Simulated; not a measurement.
Defect: interstitial Li in zinc-blende GaP, charge state +1. Calculation: PBE, PAW (plane waves to 420 eV).

Cell of 64 host sites held at the relaxed PBE lattice; one k-point at (0.250, 0.250, 0.250); Fermi-Dirac width 0.01 eV, spin-restricted; finite-size errors left in. Static, classical nuclei. The charge state is imposed; whether it is stable for some Fermi level was not computed. Sites that were not tried may lie lower.

Barriers: single points on a 2×2×2 k-point mesh shifted by half a step at the bands' geometries.

Relaxed starting cell (atoms counted from 1):

```xyz
65
Lattice="11.0145 0.0000 0.0000 0.0000 11.0145 0.0000 0.0000 0.0000 11.0145" Properties=species:S:1:pos:R:3 pbc="T T T"
Ga    -0.0060    -0.0046    -0.0012
Ga    -0.0309    -0.0305     5.5416
Ga    -0.0315     5.5383    -0.0267
Ga    -0.0009     5.5119     5.5157
Ga     5.5377    -0.0305    -0.0266
Ga     5.5113    -0.0004     5.5164
Ga     5.5107     5.5119     0.0042
Ga     5.5370     5.5380     5.5422
P      1.3605     1.3628     4.1566
P      1.3687     1.3690     9.6349
P      1.3724     6.8969     4.1452
P      1.3819     6.8892     9.6393
P      6.8958     1.3735     4.1456
P      6.8892     1.3824     9.6385
P      6.8922     6.8929     4.1361
P      6.8856     6.8866     9.6445
Ga    -0.0610     2.7536     2.7555
Ga    -0.0026     2.7535     8.2639
Ga    -0.0034     8.2599     2.7576
Ga    -0.0031     8.2615     8.2659
Ga     5.5637     2.7562     2.7603
Ga     5.5112     2.7574     8.2664
Ga     5.5114     8.2626     2.7616
Ga     5.5130     8.2634     8.2675
P      1.3609     4.1536     1.3667
P      1.3730     4.1417     6.9005
P      1.3677     9.6302     1.3721
P      1.3813     9.6354     6.8940
P      6.8959     4.1422     1.3769
P      6.8917     4.1316     6.8965
P      6.8893     9.6347     1.3865
P      6.8861     9.6405     6.8908
Ga     2.7519    -0.0598     2.7562
Ga     2.7533    -0.0021     8.2637
Ga     2.7544     5.5642     2.7586
Ga     2.7566     5.5123     8.2655
Ga     8.2596    -0.0026     2.7584
Ga     8.2612    -0.0035     8.2658
Ga     8.2613     5.5120     2.7609
Ga     8.2623     5.5133     8.2675
P      4.1539     1.3621     1.3671
P      4.1407     1.3745     6.9001
P      4.1411     6.8980     1.3775
P      4.1307     6.8939     6.8963
P      9.6284     1.3680     1.3722
P      9.6346     1.3817     6.8939
P      9.6337     6.8895     1.3864
P      9.6400     6.8861     6.8913
Ga     2.7530     2.7531    -0.0551
Ga     2.7544     2.7553     5.5668
Ga     2.7535     8.2600     0.0013
Ga     2.7556     8.2626     5.5158
Ga     8.2590     2.7544     0.0016
Ga     8.2615     2.7566     5.5168
Ga     8.2609     8.2617     0.0002
Ga     8.2631     8.2631     5.5184
P      4.1530     4.1554     4.1576
P      4.1411     4.1426     9.6374
P      4.1412     9.6340     4.1466
P      4.1259     9.6366     9.6397
P      9.6321     4.1417     4.1470
P      9.6358     4.1261     9.6395
P      9.6352     9.6353     4.1308
P      9.6372     9.6371     9.6415
Li     2.7395     2.7394     2.7434
```
Cell charge +1.

End state 1 differs by these moves (Å; atoms that move under 0.08 Å are left out):

| atom | element | Δx | Δy | Δz |
|---|---|---|---|---|
| 7 | Ga | 0.07 | 0.07 | -0.08 |
| 21 | Ga | 0.02 | -0.08 | 0.08 |
| 35 | Ga | -0.08 | 0.02 | 0.08 |
| 49 | Ga | -0.08 | -0.08 | -0.02 |
| 65 | Li | 1.39 | 1.39 | -1.36 |

Problem. Predict the forward and backward barriers to end state 1 from PBE, PAW.

Solution. forward 0.58 eV, backward 0.36 eV; at the saddle point atom 65 has neighbours 2 Ga at 2.45, Ga at 2.45; 2 P at 2.34, P at 2.34 Å. The check of the saddle point's order was inconclusive, and it lies on a symmetry element of the cell, where a band can be held.
